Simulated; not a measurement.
Starting geometry of a relaxation of a model of amorphous Si30N41Al, as a machine-learned potential (CHGNet) left it. It is a model cell: composition and starting density were chosen by hand, and all elements were melted together.

```yaml
crystal:
  lattice:
    - [9.31844, 0.00000, 0.00000]
    - [0.00000, 9.31844, 0.00000]
    - [0.00000, 0.00000, 9.31844]
  atoms:
    - { symbol: Si, position: [0.58383, 0.43319, 0.30163] }
    - { symbol: Si, position: [0.60769, 0.71256, 0.19930] }
    - { symbol: Si, position: [0.16732, 0.45313, 0.72049] }
    - { symbol: Si, position: [0.06907, 0.36257, 0.30390] }
    - { symbol: Si, position: [0.77231, 0.66415, 0.46844] }
    - { symbol: Si, position: [0.33016, 0.52216, 0.99537] }
    - { symbol: Si, position: [0.59307, 0.08804, 0.50583] }
    - { symbol: Si, position: [0.33402, 0.25403, 0.19944] }
    - { symbol: Si, position: [0.84246, 0.72089, 0.00718] }
    - { symbol: Si, position: [0.31481, 0.83134, 0.08747] }
    - { symbol: Si, position: [0.64398, 0.43950, 0.98939] }
    - { symbol: Si, position: [0.34801, 0.93697, 0.75923] }
    - { symbol: Si, position: [0.08680, 0.05742, 0.21767] }
    - { symbol: Si, position: [0.37858, 0.32832, 0.51057] }
    - { symbol: Si, position: [0.54496, 0.01754, 0.19005] }
    - { symbol: Si, position: [0.18906, 0.13754, 0.67124] }
    - { symbol: Si, position: [0.31286, 0.61370, 0.29250] }
    - { symbol: Si, position: [0.81748, 0.24788, 0.11865] }
    - { symbol: Si, position: [0.39776, 0.21264, 0.94550] }
    - { symbol: Si, position: [0.84353, 0.97950, 0.04374] }
    - { symbol: Si, position: [0.41178, 0.68428, 0.83281] }
    - { symbol: Si, position: [0.92944, 0.12551, 0.48405] }
    - { symbol: Si, position: [0.89438, 0.83590, 0.30964] }
    - { symbol: Si, position: [0.79345, 0.33856, 0.49499] }
    - { symbol: Si, position: [0.96811, 0.44183, 0.98083] }
    - { symbol: Si, position: [0.11623, 0.63826, 0.46428] }
    - { symbol: Si, position: [0.30886, 0.92187, 0.40822] }
    - { symbol: Si, position: [0.67806, 0.86491, 0.74098] }
    - { symbol: Si, position: [0.91437, 0.26513, 0.78090] }
    - { symbol: Si, position: [0.62483, 0.22727, 0.72858] }
    - { symbol: N, position: [0.78303, 0.86988, 0.89926] }
    - { symbol: N, position: [0.07464, 0.58003, 0.62988] }
    - { symbol: N, position: [0.29325, 0.82777, 0.90188] }
    - { symbol: N, position: [0.71347, 0.78631, 0.34046] }
    - { symbol: N, position: [0.95148, 0.69438, 0.41024] }
    - { symbol: N, position: [0.81514, 0.33442, 0.94171] }
    - { symbol: N, position: [0.26568, 0.98415, 0.58682] }
    - { symbol: N, position: [0.22807, 0.93387, 0.22317] }
    - { symbol: N, position: [0.30656, 0.11098, 0.81842] }
    - { symbol: N, position: [0.27149, 0.73927, 0.42737] }
    - { symbol: N, position: [0.95559, 0.61508, 0.91581] }
    - { symbol: N, position: [0.99705, 0.12059, 0.67255] }
    - { symbol: N, position: [0.70848, 0.48789, 0.43462] }
    - { symbol: N, position: [0.43175, 0.32746, 0.33802] }
    - { symbol: N, position: [0.48515, 0.00215, 0.37982] }
    - { symbol: N, position: [0.17431, 0.21091, 0.27628] }
    - { symbol: N, position: [0.96254, 0.39131, 0.15800] }
    - { symbol: N, position: [0.65364, 0.04057, 0.68352] }
    - { symbol: N, position: [0.29049, 0.54572, 0.81362] }
    - { symbol: N, position: [0.51255, 0.23867, 0.58552] }
    - { symbol: N, position: [0.97914, 0.99466, 0.36401] }
    - { symbol: N, position: [0.30729, 0.34959, 0.04268] }
    - { symbol: N, position: [0.65928, 0.35273, 0.15790] }
    - { symbol: N, position: [0.71468, 0.07335, 0.13549] }
    - { symbol: N, position: [0.18403, 0.49667, 0.36027] }
    - { symbol: N, position: [0.76822, 0.72797, 0.64505] }
    - { symbol: N, position: [0.77658, 0.32847, 0.67840] }
    - { symbol: N, position: [0.26353, 0.65017, 0.11714] }
    - { symbol: N, position: [0.97197, 0.11108, 0.07291] }
    - { symbol: N, position: [0.55075, 0.29100, 0.88110] }
    - { symbol: N, position: [0.42172, 0.12356, 0.10561] }
    - { symbol: N, position: [0.92170, 0.83205, 0.12950] }
    - { symbol: N, position: [0.23015, 0.31221, 0.61092] }
    - { symbol: N, position: [0.50206, 0.84728, 0.12916] }
    - { symbol: N, position: [0.74921, 0.16261, 0.44123] }
    - { symbol: N, position: [0.71832, 0.61575, 0.08326] }
    - { symbol: N, position: [0.49495, 0.59188, 0.28274] }
    - { symbol: N, position: [0.06237, 0.35923, 0.83922] }
    - { symbol: N, position: [0.49616, 0.81411, 0.73197] }
    - { symbol: N, position: [0.96577, 0.30847, 0.44486] }
    - { symbol: N, position: [0.50464, 0.57239, 0.94907] }
    - { symbol: Al, position: [0.93831, 0.67176, 0.73012] }
```

The numbers are results of PBE, scalar-relativistic without spin-orbit coupling (plane waves to 420 eV, PAW), not measurements. Sampling: the zone centre alone; Fermi-Dirac width 0.02 eV; no spin polarisation. The cell may change its shape at fixed volume.

Cut-offs for bonds: Si-Si 2.60 Å, Si-N 2.20 Å, Si-Al 2.55 Å, N-N 1.70 Å, N-Al 2.30 Å, Al-Al 2.66 Å. Two cations that share two anions don't count as bonded, nor two that share one unless they lie closer than Si-Si 2.38 Å, Si-Al 2.48 Å, Al-Al 2.59 Å.

**Question.** What does the relaxation do?

**Answer.** The energy falls by 20 meV/atom in 11 steps, and the largest force component goes from 1.30 to 0.015 eV/Å. The calculation finished and met its thresholds. Stress components of up to 4.2 GPa stay. Mean coordination at one set of cut-offs (metal atoms count anions alone where O, N, F or Cl are present): Si 4.03 to 4.03, N 3.02 to 3.02, Al 3.00 to 3.00. A later run seeded with moments lost them.

**Question.** Which 6 atoms move most, and how (Å, apart from the cell's own change and a common shift)?

**Answer.** 
```csv
atom,dx,dy,dz
Si14,-0.02,-0.24,-0.02
N36,0.06,-0.12,0.02
Si11,-0.02,0.05,0.10
N66,0.07,-0.04,0.07
N56,0.08,0.05,-0.03
N42,0.00,0.07,-0.07
```
